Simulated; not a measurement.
## TaSi2 under a change: Ta on a Si site (antisite), symmetric start

Start from a 9-atom supercell of TaSi2 (space group P6_222, No. 180; a = 4.760 Å, c = 6.562 Å) at its relaxed geometry.

The change: one Si atom is replaced by Ta, atoms relaxed at fixed cell.

The values are results of PBEsol, without spin-orbit coupling, earlier PAW set, not measurements. k-mesh 10×10×10 (Γ-centred); smearing 0.05 eV (Fermi–Dirac).

Final structure:

```xyz
9
Lattice="4.7597 0.0000 0.0000 -2.3799 4.1220 0.0000 -2.3799 -4.1220 6.5615" Properties=species:S:1:pos:R:3 pbc="T T T"
Ta     2.3799     0.0570     0.0000
Ta     1.2536     2.0526     2.2761
Ta     1.1262    -2.0695     4.2854
Ta     0.0000     1.4565     0.0000
Si    -1.1170     0.6062     2.2116
Si    -1.1879    -0.6939     4.4167
Si     2.3799     2.8008     0.0000
Si     1.1879    -0.6939     2.1448
Si     1.1170     0.6062     4.3499
```

In so small a cell the defect repeats every few ångströms: this is an ordered compound, not a dilute defect. The defect started on the symmetric site and kept its symmetry, so it may sit on a saddle. The final runs are not spin-polarised. An odd electron count without spin: TaSi2. The defect cell is not spin-polarised.
